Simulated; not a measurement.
A structure of (Si,Ge)2N2O alloy cell GeN8O4Si7 (sinoite (Si2N2O type) start) off equilibrium:

```xyz
40
Lattice="0.0001 5.5596 4.9221 -0.0005 -5.5561 4.9181 9.0162 0.0005 -0.0004" Properties=species:S:1:pos:R:3 pbc="T T T"
Si     1.5816     0.8242     1.3334
Si     1.5623     0.8674     6.2963
Si     6.0929     3.6037     6.2293
Si     6.1649    -1.9341     6.2313
Si     7.3805    -0.8409     3.7555
Si     7.4162    -0.8162     8.7031
Si     2.9400    -3.6355     3.7896
Si     2.9288     1.9491     3.8358
Si     7.4103     0.8218     1.3185
Si     7.4221     0.8417     6.2390
Si     2.9268     3.5991     6.2354
Ge     2.9260    -1.9416     6.2938
Ge     1.5725    -0.8435     3.7749
Si     1.5873    -0.8106     8.7533
Si     6.1032    -3.6123     3.7805
Si     6.1140     1.9577     3.7748
N      1.9833     0.7585     3.0090
N      1.9736     0.6914     7.9693
N      6.4114    -2.0832     3.0093
N      6.5218    -2.0880     7.9252
N      7.0200     4.8669     5.4715
N      7.1073    -0.6866     5.4656
N      2.5371     2.0664     5.5145
N      2.5231    -3.5147     5.4605
N      7.0106     0.6869     3.0032
N      7.0279     0.6955     7.9262
N      2.6116    -2.1268     3.0027
N      2.5677    -2.0583     8.0685
N      1.9570     4.8513     5.5262
N      1.8635    -0.6641     5.5501
N      6.4901     2.0869     5.4661
N      6.5153    -3.4594     5.4629
O      4.5074     3.9438     5.9543
O      4.6072    -1.4993     5.9725
O     -0.0150     1.2667     6.0720
O     -0.0126     1.1573     1.1011
O      4.5183     1.6169     3.5680
O      4.5242    -4.0218     3.5956
O     -0.0978    -1.2813     3.4100
O     -0.0008    -1.1514     8.5016
```

All values below come from PBE (plane waves to 420 eV, PAW). No spin–orbit coupling. Its k-point mesh 3×3×3, Fermi–Dirac width 0.01 eV.

### Question
What forces act on the atoms (eV/Å, in the order given), and what is the pressure?

### Answer
```
atom      Fx      Fy      Fz
----  ------  ------  ------
Si1   -0.112   0.163  -0.028
Si2   -0.247   0.006  -0.016
Si3   -0.138   0.097  -0.005
Si4   -0.108   0.055   0.048
Si5    0.079  -0.056   0.010
Si6    0.133  -0.139   0.043
Si7    0.223  -0.213   0.010
Si8    0.161  -0.024  -0.024
Si9    0.063   0.083   0.030
Si10   0.117   0.178   0.083
Si11   0.260   0.070   0.070
Ge12   0.135   0.235   0.038
Ge13  -0.142  -0.131   0.088
Si14  -0.243  -0.215   0.061
Si15  -0.120  -0.134   0.047
Si16  -0.070  -0.103   0.093
N17   -0.045   0.249  -0.204
N18   -0.021  -0.045   0.010
N19   -0.026  -0.060   0.025
N20   -0.049  -0.105  -0.009
N21    0.039   0.114  -0.001
N22    0.018   0.070  -0.016
N23    0.096   0.087  -0.048
N24   -0.005  -0.163  -0.144
N25    0.085  -0.056   0.009
N26    0.080  -0.121   0.003
N27    0.119  -0.213   0.002
N28   -0.011  -0.217   0.215
N29   -0.083   0.167  -0.005
N30   -0.026   0.256   0.279
N31   -0.079   0.093  -0.020
N32   -0.061   0.064   0.010
O33   -0.057  -0.117  -0.046
O34    0.102  -0.043  -0.162
O35    0.157  -0.196  -0.111
O36    0.185  -0.130  -0.022
O37   -0.170   0.136  -0.054
O38   -0.170   0.170  -0.082
O39   -0.135   0.047  -0.113
O40    0.066   0.142  -0.066
```

Pressure: 1.14 GPa.
